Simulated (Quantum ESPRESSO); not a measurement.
Quantum ESPRESSO run on a (111) slab of AlRu (cut from a parent of space group no. 221; 10 atoms in the cell): self-consistent single point.

Method of the run: PBE, GBRV 1.5 ultrasoft (PBE) pseudopotentials (plane waves; Quantum ESPRESSO).

```xyz
10
Lattice="4.2888 0.0000 0.0000 2.1444 3.7142 0.0000 0.0000 0.0000 17.7488" Properties=species:S:1:pos:R:3 pbc="T T T"
Al     4.1134     3.1964     5.8610
Al     1.9691     1.9583     7.5829
Al     4.1134     0.7203     9.3049
Al     4.1134     3.1964    11.0268
Al     1.9691     1.9583    12.7488
Ru     1.9691     1.9583     5.0000
Ru     4.1134     0.7203     6.7220
Ru     4.1134     3.1964     8.4439
Ru     1.9691     1.9583    10.1659
Ru     4.1134     0.7203    11.8878
```

Reference input (self-consistent single point, DFT, PBE, plane waves, GBRV 1.5 ultrasoft (PBE) pseudopotentials): ecutwfc = 40 Ry; ecutrho = 320 Ry; occupations = smearing; smearing = fermi-dirac; degauss = 0.0073499 Ry; mixing_mode = local-TF; potentials = {Al: al_pbe_v1.uspp.F.UPF, Ru: ru_pbe_v1.2.uspp.F.UPF}; K_POINTS = automatic 6 6 1 0 0 0; conv_thr = 1e-10 Ry; mixing_beta = 0.3. This run's input differs from it in these lines:

```diff
@@ -43,3 +43,3 @@
 K_POINTS {automatic}
-6 6 1  0 0 0
+7 7 1  0 0 0
```

Log, with long lists cut:

```
     Self-consistent Calculation

     iteration #  1     ecut=    40.00 Ry     beta= 0.30

     negative rho (up, down):  3.705E-01 0.000E+00

     total energy              =   -1005.60847053 Ry
     estimated scf accuracy    <      21.59080507 Ry

     iteration #  2     ecut=    40.00 Ry     beta= 0.30

     negative rho (up, down):  3.544E-01 0.000E+00

     total energy              =   -1004.30424078 Ry
     estimated scf accuracy    <       6.56513334 Ry

     iteration #  3     ecut=    40.00 Ry     beta= 0.30

     negative rho (up, down):  3.573E-01 0.000E+00

     total energy              =   -1004.87146164 Ry
     estimated scf accuracy    <       0.61443715 Ry

   [... 19 blocks of this kind left out ...]

     iteration # 23     ecut=    40.00 Ry     beta= 0.30

     negative rho (up, down):  3.757E-01 0.000E+00

     total energy              =   -1004.88373843 Ry
     estimated scf accuracy    <          1.2E-10 Ry

     iteration # 24     ecut=    40.00 Ry     beta= 0.30

     negative rho (up, down):  3.757E-01 0.000E+00
     End of self-consistent calculation

     the Fermi energy is     5.4896 ev

!    total energy              =   -1004.88373843 Ry
     estimated scf accuracy    <          4.2E-11 Ry
     smearing contrib. (-TS)   =      -0.02773628 Ry
     internal energy E=F+TS    =   -1004.85600214 Ry

     convergence has been achieved in  24 iterations

     negative rho (up, down):  3.757E-01 0.000E+00

     Forces acting on atoms (cartesian axes, Ry/au):

     atom    1 type  1   force =    -0.00000003    0.00000002   -0.00683709
     atom    2 type  1   force =    -0.00000016    0.00000009   -0.00825657
     atom    3 type  1   force =    -0.00000012    0.00000007   -0.00227694
     atom    4 type  1   force =     0.00000003   -0.00000002    0.00524938
     atom    5 type  1   force =     0.00000015   -0.00000008   -0.02568092
   [... lines left out ...]
     Total force =     0.059383     Total SCF correction =     0.000035
   [... lines left out ...]

     negative rho (up, down):  3.757E-01 0.000E+00
          total   stress  (Ry/bohr**3)                   (kbar)     P=      -40.09
  -0.00033422  -0.00000000  -0.00000000          -49.17       -0.00       -0.00
  -0.00000000  -0.00033422   0.00000000           -0.00      -49.17        0.00
  -0.00000000   0.00000000  -0.00014920           -0.00        0.00      -21.95

   JOB DONE.
```

The run converged in 24 iterations. Against the reference run the free energy goes down by 1.2 meV/atom and the largest force goes from 1.185 to 1.152 eV/Å.

The starting cell comes from a database of computed structures (which also holds hypothetical and non-ambient phases and stackings), without a prior relaxation at this level. The slab is cut from that crystal, and its faces are unrelaxed. Its lattice was rescaled in the plane by a random factor within 2.5 % of one. Spin polarisation is off. The two faces of this cut differ, and no dipole correction was used. Forces in this geometry exceed 1 eV/Å.

Cost on one core of a shared machine: roughly 4 min.
